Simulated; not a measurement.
Starting structure for a constructed model of the (0001) surface of hcp Ti, a layer of V in place of the second plane (bottom of the slab: a bare face, its two planes held).

```xyz
6
Lattice="2.9386 0.0000 0.0000 -1.4693 2.5449 0.0000 0.0000 0.0000 28.0000" Properties=species:S:1:pos:R:3 pbc="T T T"
Ti     1.4693     0.8483     8.2276
Ti     0.0000     1.6966    10.5534
Ti     1.4693     0.8483    12.8791
Ti     0.0000     1.6966    15.2049
V      1.4693     0.8483    17.4886
Ti     0.0000     1.6966    19.7724
```

Method: PBE (plane waves to 420 eV, PAW).

Model: 6-atom slab, 11.5 Å thick at the start, 15x15x1 mesh, Fermi-Dirac 0.1 eV, dipole correction, 2 atoms held, the rest relaxed; start symmetry kept, larger cells not searched; spin-polarised, no spin-orbit, no U. Held atoms (counted from 1): 1, 2.

Task: Which atoms move most when this structure relaxes, how far, and what energy is gained?

Result: the energy falls by 0.15 eV. The run ends with a moment of 0.8 μB a cell. It is one candidate, not shown to be the stable structure of the face. Moves over a fifth of the largest (Å, atoms counted from 1):

| atom | Δx | Δy | Δz |
|---|---|---|---|
| Ti6 | 0.00 | 0.00 | -0.37 |
| V5 | 0.00 | 0.00 | -0.08 |

Path of the relaxation:

| step | E − E_final (eV) | largest force component (eV/Å) |
|---|---|---|
| 1 | 0.154 | 0.780 |
| 2 | 0.014 | 0.207 |
| 3 | 0.000 | 0.036 |
| 4 | 0.000 | 0.007 |
